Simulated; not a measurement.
Structures of equal composition on the (113) surface of germanium: 1 pair of surface atoms bonded, Cl on 3 of 4 dangling bonds, none on a paired Ge at depth 0.0 Å; 1 pair of surface atoms bonded, Cl on 3 of 4 dangling bonds, none on a one-bond Ge at depth 0.4 Å. The slabs share one bottom face, and each structure is named by its start. These are constructed structures in small cells; real faces may alloy, dewet or reconstruct in larger ones, and not all known structures of the face are among them. Slabs of about 14 Å with all that they carry, Fermi-Dirac smearing of 0.025 eV. Bottom of the slabs: built like the top, H on every dangling bond, free. Relaxed from the named starts with such symmetry as they have, on meshes of like density; energies extrapolated to zero smearing; no spin-orbit coupling, no U. Spin-polarised runs, if any, are marked in brackets, and their order is one that fits the cell; the others ran without spin. Where a second, spin-polarised start was run, the lower counts.

All values below come from PBE (plane waves to 420 eV, PAW).

Q: Put the candidates in order of energy per 1x1 cell, lowest first, for PBE.

A: 1 pair of surface atoms bonded, Cl on 3 of 4 dangling bonds, none on a paired Ge at depth 0.0 Å (0.000 eV [spin, 0.8 μB per 2x1 cell], no gap over 0.04 eV on the mesh), 1 pair of surface atoms bonded, Cl on 3 of 4 dangling bonds, none on a one-bond Ge at depth 0.4 Å (0.030 eV [spin, 1.0 μB per 2x1 cell], a narrow gap of 0.15 eV by band count)
